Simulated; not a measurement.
A calculation on BeF₂ (P3₁21, No. 152) returned lattice constant a 4.701 Å, lattice parameter c 5.165 Å.

Problem. Which level of theory produced these numbers?
(A) rVV10
(B) HSE06
(C) PBEsol
(D) PBE

Solution. A, rVV10

The others give: PBE 4.846 Å, 5.300 Å; PBEsol 4.762 Å, 5.209 Å; HSE06 4.783 Å, 5.237 Å.

Unless a cell is named, each level is at its own relaxed cell (HSE06 11.53, PBE 11.98, PBEsol 11.36, rVV10 10.98 Å³/atom).

The program's density-functional and Hartree–Fock values are scalar-relativistic unless marked +SOC, with PAW data made under PBE.
